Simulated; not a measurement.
# A computed series for AgCl: response to strain

Consider AgCl in the rock salt structure (space group Fm-3m, No. 225; a = 5.611 Å). Axes: x, y, z lie along the cube axes.

Strains are applied to the cell and any free atomic positions relax; under biaxial strain the out-of-plane vector relaxes too.

Method: PBE, PAW, 420 eV (scalar-relativistic without spin-orbit coupling).

Notes on the quantities. energy relative to the base: free energy F.

```json
[
 {"biaxial strain, plane normal [001], relaxed out of plane (%)": "0", "energy relative to the base (meV/atom)": "0.0"},
 {"biaxial strain, plane normal [001], relaxed out of plane (%)": "0.5", "energy relative to the base (meV/atom)": "?"},
 {"biaxial strain, plane normal [001], relaxed out of plane (%)": "1", "energy relative to the base (meV/atom)": "0.5"},
 {"biaxial strain, plane normal [001], relaxed out of plane (%)": "1.5", "energy relative to the base (meV/atom)": "1.0"},
 {"biaxial strain, plane normal [001], relaxed out of plane (%)": "2", "energy relative to the base (meV/atom)": "1.8"},
 {"biaxial strain, plane normal [001], relaxed out of plane (%)": "2.5", "energy relative to the base (meV/atom)": "2.6"},
 {"biaxial strain, plane normal [001], relaxed out of plane (%)": "3", "energy relative to the base (meV/atom)": "3.7"}
]
```

Q: Fit ΔE = Aε² + Bε³ (ε in %) to the rows shown and predict the withheld row.

A: Least squares on the printed values gives A = 0.499 and B = -0.030 meV/atom (largest residual 0.1 meV/atom); this predicts 0.1 meV/atom, and the run gives 0.1 meV/atom, in agreement.

Stability against distortions was not tested.
